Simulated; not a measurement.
A structure of AlN-ML on WSSe (WSSe trigonal-prismatic (1H); facing atoms over hollows or bridges; AlN-ML a predicted or substrate-bound sheet, here free; layers strained to one cell) off equilibrium:

```xyz
5
Lattice="3.2215 0.0000 0.0000 -1.6107 2.7899 0.0000 0.0000 0.0000 24.6000" Properties=species:S:1:pos:R:3 pbc="T T T"
S      1.6107     0.9300     9.0000
W      0.0000     1.8599    10.5300
Se     1.6107     0.9300    12.2500
Al     0.0000     1.8599    15.6000
N      0.0000     0.0000    15.6000
```

Level of theory: PBE+D3(BJ) (plane waves to 420 eV, PAW). No spin–orbit coupling. Its k-point mesh 12×12×1, Fermi–Dirac width 0.01 eV. A dipole correction is on.

### Question
What forces act on the atoms (eV/Å, in the order given)?

### Answer
| atom | Fx | Fy | Fz |
|---|---|---|---|
| S1 | 0.000 | 0.000 | -0.220 |
| W2 | 0.000 | 0.000 | 0.260 |
| Se3 | 0.000 | 0.000 | 0.020 |
| Al4 | 0.000 | 0.000 | -0.111 |
| N5 | 0.000 | 0.000 | 0.051 |
